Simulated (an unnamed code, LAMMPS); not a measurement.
# Ladder of methods for the bulk modulus B0 of CsCl-type CuZn

Reference value: 116 GPa (measured, temperature not stated, no zero-point or thermal correction; as tabulated in Nepal et al. (2020), arXiv:2007.11150).

Task: What do COMB comb3, LDA, PBE, PBEsol, r²SCAN, HSE06, PBE0 give, and how far is each from the reference?

Result: 
| level (code) | value (GPa) | cell (Å³/atom) | difference (%) |
|---|---|---|---|
| COMB comb3 (LAMMPS) | 144 | 12.42 | +24 |
| LDA (unnamed code) | 154 | 11.82 | +33 |
| PBE (unnamed code) | 115 | 13.02 | -0.9 |
| PBEsol (unnamed code) | 137 | 12.30 | +18.1 |
| r²SCAN (unnamed code) | 134 | 12.44 | +15.5 |
| HSE06 (unnamed code) | 110 | 13.02 | -5.2 |
| PBE0 (unnamed code) | 110 | 12.98 | -5.2 |

Leaving aside COMB comb3, which can be fitted to such values or carry a doubt: The reference's temperature isn't stated, so close values are not ranked against it. Off by more than 20 % (a bound picked here): LDA (+33 %).

The measured value isn't corrected to a static lattice, so vibrations enter the comparison. A static lattice is as a rule stiffer than a warm one, by over a tenth in soft solids.  HSE06 and PBE0 were run without spin polarisation, which suits CuZn, a non-magnetic metal with filled d shells. Each level is taken at its own relaxed cell. Cutoffs and k meshes differ between the levels. The unnamed code's density-functional and Hartree–Fock values are scalar-relativistic unless marked +SOC, with PAW data made under PBE.

Empirical potentials (COMB comb3) are fitted to chosen data, which need not cover the solid at hand: agreement can be built in, and what lay outside the fit can be far off.

Differences are worked out from the printed values.

The unnamed code is a quantum-chemistry and plane-wave program.
